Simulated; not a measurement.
Results of PBE (plane waves, PAW) for cubic perovskite RbCdF3.

Numerical settings: plane-wave cutoff 500 eV, scalar-relativistic PAW data made under PBE.

Computed at the level's own relaxed cell.

Task: What does this level give for the equilibrium volume per atom and lattice constant a?

Result: 
- equilibrium volume per atom: 18.15 Å³/atom
- lattice constant a: 4.494 Å

Note: the relaxation could not lower the start's symmetry, so the cell can be a saddle point above a distorted one.

Computed values are for the static lattice.

The result took about 60 core-seconds (a rough figure).

The program is an electronic-structure code.
